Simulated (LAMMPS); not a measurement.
SiO2 (quartz) at 1800 K and zero pressure, started from the α-quartz crystal, with several potentials, in cells of their own sizes.

The levels:
- SiO.1990.vashishta: classical MD, pair style vashishta, file SiO.1990.vashishta (LAMMPS); P. Vashishta, R. K. Kalia, J. P. Rino, and I. Ebbsjo, Phys. Rev. B 41, 12197 (1990).
- SiO.1994.vashishta: classical MD, pair style vashishta, file SiO.1994.vashishta (LAMMPS); Nakano, Kalia, and Vashishta, J. Non-Crystal. Solids, v. 171, p. 157 (1994)
- SiO.tersoff: classical MD, pair style tersoff, file SiO.tersoff (LAMMPS); S. Mumetoh et al, Comp Mat Sci, 39, 334-339 (2007)
- ionic pair potential bks1990: classical MD, Buckingham potential of van Beest, Kramer and van Santen, Phys. Rev. Lett. 64, 1955 (1990), used with rigid ions (no shells), PPPM sums, short-range terms cut at 10 Å, modified for these runs by an r^-4 repulsive force inside the short-range force's maximum (LAMMPS)

| potential | state | volume | first peak of g(r), O-Si | coordination number of O by Si | mean phonon frequency | rough cost (ms per atom and simulated ps) |
|---|---|---|---|---|---|---|
| ionic pair potential bks1990 | solid that has left the starting structure; no diffusion seen in 21 ps | 13.374 ± 0.004 Å³/atom | 1.61 Å, height 13.6 | 2.00 (counted to 2.42 Å) | 18.1 THz | 10 to 30 |
| SiO.tersoff | crystal; no diffusion seen in 30 ps | 14.184 ± 0.004 Å³/atom | 1.65 Å, height 13.8 | 2.00 (counted to 2.34 Å) | - | 1 to 3 |
| SiO.1990.vashishta | crystal; no diffusion seen in 30 ps | 12.629 ± 0.003 Å³/atom | 1.61 Å, height 13.6 | 2.00 (counted to 2.38 Å) | 19.6 THz | 10 to 30 |
| SiO.1994.vashishta | crystal; no diffusion seen in 30 ps | 13.849 ± 0.002 Å³/atom | 1.61 Å, height 14.3 | 2.00 (counted to 2.54 Å) | 18.5 THz | 1 to 3 |

Costs are rough: whole-run CPU time with set-up and analysis, from shared machines, in bands a factor of about three wide.

Caution (rows SiO.tersoff; SiO.1990.vashishta; SiO.1994.vashishta): in nature this polymorph isn't the stable one over the whole range of temperature at this pressure, and short runs seldom show changes of form that must break bonds, such as quartz to cristobalite.

Caution (rows SiO.tersoff; SiO.1990.vashishta; SiO.1994.vashishta): a run this short can hold a crystal over, or a liquid under, the potential's own melting point, which these runs don't give.

States go by the mean squared displacement: a species diffuses where it passes 1.5 Å², still rises and gives D over 1e-6 cm²/s; a crystal has left its structure where atoms lie 0.35 Å off their sites on average or a cubic box changes its shape by 3 %, or the axial ratios of another lie 8 % off the starting cell's, which the potential's own relaxation can also do. In quartz, the small shifts of the α-to-β transition can pass for leaving the structure too, though they break no bonds: in the bks1990 row O moved by 0.42 Å and Si by 0.16 Å on average, and every Si kept four O neighbours.

Uncertainties are statistical and leave out the potential's own error.
